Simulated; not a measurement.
# PBE against r2SCAN: TiC, biaxial strain +4.98 %, plane normal [001], relaxed out of plane

Take TiC in the rock salt structure (space group Fm-3m, No. 225; a = 4.333 Å; relaxed with 0.1 eV smearing) as the base. Axes: x, y, z lie along the cube axes.

(Cell as relaxed with PBE.)

Levels (PAW): PBE (420 eV, spin-orbit coupling left out); r2SCAN (500 eV, scalar-relativistic without spin-orbit coupling).

Each level relaxes its own structure.

```tsv
base	PBE	r2SCAN
volume per atom	10.17 Å³	10.13 Å³
lattice parameter a	4.333 Å	4.328 Å
band gap	zero	zero
```

One thing is altered: tensile biaxial strain of 4.98 % in the plane normal to [001], as in epitaxy on a mismatched substrate; the out-of-plane cell vector and the atoms relax.

```tsv
quantity	PBE	r2SCAN
energy relative to the base (free energy F)	+76 meV/atom	+79 meV/atom
out-of-plane strain	-2.07 %	-2.13 %
pressure (mean of the normal stresses, compression positive)	-14.3 GPa	-15.0 GPa
shortest interatomic distance	2.122 Å	2.118 Å
```

PBE's energy relative to the base lies 2.8 meV/atom below r2SCAN's; PBE's out-of-plane strain lies 0.054 % above r2SCAN's; PBE's pressure lies 0.61 GPa above r2SCAN's; PBE's shortest interatomic distance lies 0.004 Å above r2SCAN's (0.2 %). Neither level is exact; r2SCAN is the comparison here, not a measurement.

Stability against distortions was not tested. The final runs are not spin-polarised.
